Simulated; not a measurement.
Unnamed-code run on Li₃N (P6/mmm, 4 atoms in the cell): self-consistent single point.

Level of theory: PBE (plane waves, PAW; the unnamed code).

The change in words: lattice scaled by 0.98. Reference geometry:
```
CELL_PARAMETERS angstrom
      3.57255     0.00000     0.00000
     -1.78628     3.09392     0.00000
      0.00000     0.00000     3.81494
ATOMIC_POSITIONS crystal
  Li 0.00000 0.00000 0.50000
  Li 0.33333 0.66667 0.00000
  Li 0.66667 0.33333 0.00000
  N  0.00000 0.00000 0.00000
```

Reference input (self-consistent single point, DFT, PBE, plane waves, default PAW files): basis.ecutwfc = 30.9 Ry; kpoints.mp_grid.grid = 6 6 5; hamiltonian.xc = pbe; hamiltonian.pseudopotentials = {kind: paw} (the program's default PAW files); scf.occupations.method = fixed. This run's input differs from it in these lines:

```diff
@@ -2,5 +2,5 @@
   lattice:
-    - [3.57255000, 0.00000000, 0.00000000]
-    - [-1.78627500, 3.09391900, 0.00000000]
-    - [0.00000000, 0.00000000, 3.81493700]
+    - [3.50109900, 0.00000000, 0.00000000]
+    - [-1.75055000, 3.03204100, 0.00000000]
+    - [0.00000000, 0.00000000, 3.73863800]
   atoms:
```

Output (repeated stretches shortened):

```
   [... the first iterations ...]
SCF iter   4: F=—  HF=-999.493760 eV  |F-HF|=—  |Δ(HF+E_count)|=   3.51e-2  Δρ=2.60e-3  dr2=2.61e-3  ethr=1.34e-3  ⟨swp⟩=2.0  Hψ=395  notcnv=0  defer=40
SCF iter   5: F=—  HF=-999.494463 eV  |F-HF|=—  |Δ(HF+E_count)|=   7.04e-4  Δρ=5.11e-4  dr2=1.39e-4  ethr=1.87e-5  ⟨swp⟩=2.3  Hψ=316  notcnv=0  defer=40
SCF iter   6: F=—  HF=-999.494487 eV  |F-HF|=—  |Δ(HF+E_count)|=   2.36e-5  Δρ=5.95e-5  dr2=1.16e-6  ethr=9.91e-7  ⟨swp⟩=2.0  Hψ=295  notcnv=0  defer=9
SCF iter   7: F=—  HF=-999.494434 eV  |F-HF|=—  |Δ(HF+E_count)|=   5.32e-5  Δρ=4.24e-6  dr2=4.73e-9  ethr=7.14e-10  ⟨swp⟩=5.3  Hψ=1194  notcnv=0
SCF iter   8: F=-999.494434 eV  HF=-999.494434 eV  |F-HF|=5.12e-12  |Δ(HF+E_count)|=   6.16e-9  Δρ=5.25e-7  dr2=7.39e-11  ethr=3.38e-11  ⟨swp⟩=1.3  Hψ=660  notcnv=0
SCF 1 converged in 8 iterations: F = -999.494434 eV  dr2 = 7.39e-11
Free energy (F): -999.494434 eV
Internal energy: -999.494434 eV  (E = F + TS)
E sigma→0 (E₀):  -999.494434 eV
Fermi energy:    2.943176 eV
--- Forces (eV/Å), atoms counted from 1 ---
  atom   1  Li     0.00000000     0.00000000     0.00000000
   [... zero for the other atoms too ...]
--- Stress (GPa, compression-positive) ---
        7.343767       0.000000       0.000000
       -0.000000       7.343767       0.000000
        0.000000       0.000000       6.438607
  P = ⅓ Tr σ = 7.0420 GPa (70.420 kbar)
  The stress holds the Pulay correction. Without it, at fixed plane waves, as pw.x and ABINIT print it: P = 6.9155 GPa
```

The run converged in 8 iterations. Against the reference run the free energy of the cell rises from -999.568755 to -999.494434 eV, the pressure goes from 2.76 to 7.04 GPa and the gap on the mesh goes from 1.197 to 1.367 eV.

The starting cell comes from a database of computed structures (which also holds hypothetical and non-ambient phases and stackings), without a prior relaxation at this level. Its lattice was rescaled by a random factor within 2.5 % of one. For this run, on top of that: lattice scaled by 0.98. With a pressure of about 7 GPa the cell is away from its equilibrium volume at this level. The unnamed code's pressure includes its estimate of the finite-basis (Pulay) stress.

Keys are those of the unnamed code.
